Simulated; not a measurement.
Start from Nb in the bcc (W type) structure (space group Im-3m, No. 229; a = 3.271 Å).

The other end (x = 1) is Y in the bcc (W type) structure (space group Im-3m, No. 229; the high-temperature phase of Y, which is hcp at ambient conditions): 31.37 Å³/atom, gap zero.

Level of theory: plane-wave PAW DFT at the PBEsol level (unnamed code 420 eV), no spin-orbit coupling.

Before the change:

- Volume per atom: 17.50 Å³
- Space group: Im-3m (No. 229)

It is then changed as follows: a fraction x = 0.75 of the Nb sites is given to Y, ordered in a cell of 4 atoms (starting symmetry P4/mmm) and fully relaxed.

Tabulated Pauling electronegativity and covalent radius: Nb 1.60, 1.64 Å; Y 1.22, 1.90 Å.

Starting cell:

```yaml
crystal:
  lattice:
    - [0.00000, 0.00000, -3.82152]
    - [-3.82152, -3.82152, 0.00000]
    - [-3.82152, 3.82152, 0.00000]
  atoms:
    - { symbol: Y, position: [0.00000, 0.00000, 0.00000] }
    - { symbol: Nb, position: [0.50000, 0.50000, 0.00000] }
    - { symbol: Y, position: [0.50000, 0.00000, 0.50000] }
    - { symbol: Y, position: [0.00000, 0.50000, 0.50000] }
```

Q: How does this affect the mixing energy?

A: The mixing energy amounts to +0.21 eV/atom (to 0.01 eV only: unlike meshes or grids) (against bcc Nb and bcc Y).

Q: What happens to the volume per atom?

A: The volume per atom increases by 8.59 Å³, from 17.50 Å³ to 26.09 Å³.

Q: Estimate the effect on the space group.

A: The space group goes from Im-3m (No. 229) to Pm-3m (No. 221).

Each cell is one ordered arrangement of few atoms, which overstates ordering effects compared with a random alloy. No phonon test of stability was made. The final runs are not spin-polarised. Y has a high density of states at the Fermi level and may be magnetic at this level. Under x(Y) = 0.75, 4 atoms, P4/mmm the cell changed shape so far that it is another structure: the fcc-based Cu₃Au type, no longer bcc.
